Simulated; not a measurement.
SiO₂ (C2/c, No. 15)

All values below come from HSE06 (plane waves, PAW).

Numerical settings: plane-wave cutoff 500 eV, 4×4×4 k mesh, gaussian smearing 0.02 eV, scalar-relativistic PAW data made under PBE.

Cell: relaxed with r²SCAN: a = 7.1479 Å, b = 12.3970 Å, c = 7.1343 Å, α = 90.00°, β = 119.55°, γ = 90.00°.

- band gap: 7.71 eV (on the SCF k mesh)

Note: cell and atoms aren't relaxed at this level (largest force component 0.09 eV/Å).

Computed values are for the static lattice.
